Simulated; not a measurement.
A structure of polar orthorhombic HfO2 with Y and Ta, 48 sites off equilibrium:

```
CELL_PARAMETERS angstrom
     10.58774     0.00000     0.00000
      0.00000    10.13816     0.00000
      0.00000     0.00000     5.10122
ATOMIC_POSITIONS crystal
  Y  0.26139 0.37011 0.25973
  Hf 0.26587 0.86654 0.26134
  Hf 0.76776 0.37010 0.26156
  Hf 0.76654 0.86837 0.26266
  Ta 0.48233 0.36571 0.76091
  Hf 0.48214 0.86798 0.76018
  Hf 0.98319 0.36381 0.75913
  Hf 0.98240 0.86639 0.76129
  Hf 0.23127 0.13104 0.76749
  Hf 0.23207 0.63532 0.76305
  Hf 0.73237 0.13356 0.75836
  Hf 0.73604 0.63317 0.76321
  Hf 0.01456 0.13159 0.26652
  Hf 0.01715 0.63482 0.25790
  Hf 0.51629 0.13247 0.25714
  Hf 0.51825 0.63626 0.25397
  O  0.44533 0.46830 0.09719
  O  0.43301 0.96501 0.11585
  O  0.93387 0.46668 0.11391
  O  0.92969 0.96758 0.11407
  O  0.32329 0.46485 0.65557
  O  0.31731 0.96740 0.61375
  O  0.81821 0.46784 0.61448
  O  0.81577 0.96768 0.61295
  O  0.06706 0.02751 0.61298
  O  0.07129 0.52770 0.60364
  O  0.56822 0.03114 0.61166
  O  0.56632 0.52243 0.61559
  O  0.18335 0.03368 0.11904
  O  0.17839 0.54876 0.10633
  O  0.68157 0.03523 0.11424
  O  0.68677 0.53722 0.11899
  O  0.12938 0.25945 0.52190
  O  0.13512 0.76678 0.50627
  O  0.63444 0.26911 0.50786
  O  0.63646 0.76205 0.50767
  O  0.10682 0.26077 0.00831
  O  0.11383 0.77617 0.00628
  O  0.61090 0.27179 0.00158
  O  0.61441 0.76862 0.00593
  O  0.37202 0.22617 0.99772
  O  0.36543 0.73365 0.00767
  O  0.85885 0.23429 0.00753
  O  0.86408 0.73242 0.00989
  O  0.39425 0.23620 0.51506
  O  0.38764 0.73137 0.50704
  O  0.88204 0.23158 0.50794
  O  0.88524 0.73333 0.51066
```

Computed with PBE (plane waves to 420 eV, PAW). No spin–orbit coupling; the runs are not spin-polarised. Its k-point mesh 2×2×4, Fermi–Dirac width 0.01 eV.

Task: What forces act on the atoms (eV/Å, in the order given), and what is the pressure?

Result: 
```
atom      Fx      Fy      Fz
----  ------  ------  ------
Y1     0.026  -0.038   0.089
Hf2   -0.033  -0.011  -0.091
Hf3   -0.128  -0.042  -0.120
Hf4   -0.108  -0.040  -0.089
Ta5   -0.115   0.285  -0.124
Hf6    0.090  -0.072  -0.131
Hf7    0.103   0.022  -0.052
Hf8    0.017   0.065  -0.173
Hf9   -0.007   0.087  -0.075
Hf10  -0.015  -0.028  -0.173
Hf11   0.052   0.057  -0.116
Hf12   0.032  -0.047  -0.138
Hf13  -0.003   0.044  -0.069
Hf14  -0.092  -0.012   0.005
Hf15  -0.170   0.173  -0.085
Hf16  -0.186  -0.254  -0.005
O17   -0.086  -0.176   0.004
O18   -0.020   0.026   0.052
O19   -0.012  -0.015   0.025
O20   -0.018  -0.054  -0.001
O21    0.181  -0.155  -0.090
O22    0.038  -0.028   0.034
O23    0.019   0.018   0.028
O24    0.007  -0.016   0.033
O25    0.025   0.017   0.035
O26    0.023   0.077   0.022
O27   -0.002   0.033   0.003
O28    0.045  -0.112   0.109
O29   -0.016   0.021   0.051
O30    0.165  -0.238   0.120
O31   -0.013   0.006   0.022
O32    0.002   0.029   0.006
O33    0.139   0.139  -0.048
O34   -0.017   0.054   0.072
O35   -0.062   0.102   0.107
O36   -0.011   0.094   0.069
O37    0.059   0.104   0.060
O38    0.073  -0.002   0.066
O39   -0.019   0.142  -0.073
O40    0.073   0.138   0.005
O41   -0.035   0.053   0.093
O42   -0.016  -0.121   0.039
O43    0.077  -0.057   0.088
O44   -0.019  -0.061   0.062
O45   -0.018   0.064   0.197
O46   -0.069  -0.099   0.064
O47    0.047  -0.079   0.047
O48   -0.005  -0.093   0.045
```

Pressure: 1.84 GPa.
